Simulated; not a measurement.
## Response to strain in KNbO3

Start from KNbO3 (space group P4mm, No. 99).

```
KNbO3
1.0
    3.97534     0.00000     0.00000
    0.00000     3.97534     0.00000
    0.00000     0.00000     4.10753
Nb K O
1 1 3
Direct
  0.50000   0.50000   0.45237
  0.00000   0.00000   0.93526
  0.50000   0.50000   0.90159
  0.50000   0.00000   0.40839
  0.00000   0.50000   0.40839
```

Cartesian axes are those of the cell as printed.

Strains are applied to the cell and any free atomic positions relax; under stress the whole cell relaxes.

Level of theory: r2SCAN, no spin-orbit coupling.

Notes on the quantities. pressure: mean of the normal stresses, compression positive.

| variant | pressure | band gap | volume per atom |
|---|---|---|---|
| base | 0.00 GPa | 2.00 eV | 12.98 Å³ |
| isotropic strain −0.28 % | 1.32 GPa | 2.02 eV | 12.87 Å³ |
| isotropic strain +0.38 % | -1.69 GPa | 1.98 eV | 13.13 Å³ |
| isotropic strain +5.01 % | -14.94 GPa | 1.70 eV | 15.03 Å³ |
| uniaxial strain ε_yy = +0.73 % | -1.29 GPa | 1.98 eV | 13.08 Å³ |
| uniaxial strain ε_zz = −4.47 % | 6.27 GPa | 2.00 eV | 12.40 Å³ |
| tensor shear ε_xy = −1.14 % | 0.02 GPa | 1.99 eV | 12.98 Å³ |
| uniaxial stress, 2 GPa compression along z | – | 1.98 eV | 12.85 Å³ |

Stability under load was not tested beyond the relaxation. This is not the structure that KNbO3 has at room temperature and ambient pressure.
